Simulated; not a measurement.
A calculation on Si₃Ru₂ (Pbcn, No. 60) returned equilibrium volume per atom 13.37 Å³/atom, cohesive energy 7.38 eV/atom.

### Question
Which level of theory produced these numbers?
A) LDA
B) PBE
C) r²SCAN+rVV10
D) PBE-D3(BJ)

### Answer
A, LDA

The others give: PBE 13.95 Å³/atom, 6.06 eV/atom; PBE-D3(BJ) 13.54 Å³/atom, 6.57 eV/atom; r²SCAN+rVV10 13.65 Å³/atom, 6.20 eV/atom.

Unless a cell is named, each level is at its own relaxed cell.

Caveats: the relaxation could not lower the start's symmetry, so the cell can be a saddle point above a distorted one (PBE, PBE-D3(BJ), r²SCAN+rVV10, LDA). The program's density-functional and Hartree–Fock values are scalar-relativistic unless marked +SOC, with PAW data made under PBE.
